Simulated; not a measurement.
**Amorphous In24O39W**

A CHGNet melt-quench gave the starting glass, which DFT then relaxed. O atoms were pushed apart under 1.9 Å during the dynamics, to hinder bonds among them. The hot cell started wider than the set density and was brought back towards it in steps. It is the lowest in DFT energy of 2 quenches. It is a model cell: composition and starting density were chosen by hand, and all elements were melted together. No dispersion term was used.

Methods: PBE, scalar-relativistic without spin-orbit coupling; r2SCAN, scalar-relativistic without spin-orbit coupling; HSE06, scalar-relativistic without spin-orbit coupling. Geometry, pressure, stress and energy are those of the PBE run. Its sampling: a 2×2×2 Γ-centred mesh; Fermi-Dirac width 0.02 eV; no spin polarisation. Other functionals are single points at the zone centre (r2SCAN at 500 eV; exact exchange cut at the cell's faces), free to take moments where seeds were set. At PBE the levels at the filled edge of the gap are localised (band-tail or defect states), and the nearest spread-out levels lie 0.8 eV apart at the zone centre.

| Quantity | Result |
|---|---|
| Number of atoms in the cell | 64 |
| Density (volume relaxed, without dispersion) | 6.42 g/cm³ |
| Volume per atom | 14.41 Å³ |
| Pressure on a 2×2×2 Γ-centred mesh | 0.20 GPa |
| Largest force and stress component on that mesh (the relaxation ran on the zone centre alone) | 0.08 eV/Å and 0.8 GPa |
| Energy relative to bixbyite In2O3 + WO3 (P4/nmm) (lowest mix at this level among the phases computed, not always the ambient ones) | 0.167 eV/atom |
| Level gap on a 2×2×2 Γ-centred mesh (PBE) | 0.43 eV |
| Level gap at the zone centre (PBE) | 0.39 eV |
| Level gap at the zone centre (r2SCAN) | 0.85 eV |
| Level gap at the zone centre (HSE06) | 1.87 eV |

Bonds are counted up to In-In 3.12 Å, In-O 2.68 Å, In-W 3.08 Å, O-O 1.58 Å, O-W 2.51 Å, W-W 3.04 Å. Two cations that share two anions don't count as bonded, nor two that share one unless they lie closer than In-In 3.04 Å, In-W 3.00 Å, W-W 2.95 Å.

The mean coordination of In by anions comes out as 5.33 (1 with 4, 14 with 5, 9 with 6), the mean coordination of O is 3.44 (2 with 2, 18 with 3, 19 with 4) and the mean coordination of W by anions comes out as 6.00 (1 with 6). The mean In-O bond is 2.197 Å (spread 0.108 Å, 128 counted) and the mean O-W bond is 1.982 Å (spread 0.181 Å, 6 counted).

Its density started from a set value of 6.53 g/cm³. The simulated quench (nominally 330 K/ps over its main leg) is rapid and tends to freeze in more defects than a deposited or slowly cooled glass has. One small periodic cell is one sample of the glass; other quenches scatter about these values. The volume was free in the relaxation, at fixed shape. Stress components on the final sampling reach 0.8 GPa.
